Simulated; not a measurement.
## SnTe: energy against strain

SnTe (rock salt, Fm-3m, 32.911 Å³/atom at rest) under an equal strain ε in the (111) plane with the normal axis free, as in a coherent film. PBE in a plane-wave DFT program (PAW, default set), 420 eV, 13×13×13 Γ-centred mesh, Fermi-Dirac smearing 0.05 eV; ions are relaxed within the symmetry of each cell.

Here s stands for strain and y for E less E0.

```csv
strain (%),E less E0 (meV/atom)
-1.25,2.14
-0.83,0.94
-0.42,0.24
0.00,0.00
0.42,0.23
0.83,0.90
1.25,2.02
2.50,?
```

Taking a parabola for y over the 7 complete rows: Least squares gives y = 0.001 - 0.0386·s + 1.3311·s². Residuals (row less fit): 0.011, -0.010, -0.012, -0.001, 0.010, 0.014, -0.013; standard error 0.014 (degrees of freedom: 4). Twice the quadratic coefficient over the volume, 2 × 1.3311 meV × 10⁴ × 0.1602 / 32.911 Å³, is twice the biaxial elastic modulus of this plane = 130 ± 0.9 GPa.

**Question.** Estimate the missing y (s = 2.50); what did the run itself give?

**Answer.** y = 0.001 - 0.0386 × 2.50 + 1.3311 × 2.50² = 8.224 meV/atom. The calculation gives 7.90 meV/atom, 0.324 meV/atom below the prediction (4.1 % of the range of y in the table). The row lies outside the fitted rows, so this is an extrapolation. From the scatter of the fitted rows alone, a prediction at this place has a standard error of 0.055 meV/atom, so the miss is 5.9 times that.

One order more, fitted to all 13 runs of the series, follows each within 0.01, so the miss is the next term of a smooth law. This level leaves no gap over 0.05 eV at strain -1.25, -0.83, -0.42, 0.42, 0.83, 1.25, 2.50, where the mesh may be coarse. SnTe stands in this structure, which distorts at low temperature. Rows are the converged runs of the series near zero and its far end; series whose fitted rows scatter by over a few per cent of the range, as at a crossing or softening among them, aren't shown in this form. Most that stay on the fit to the last digits aren't either.
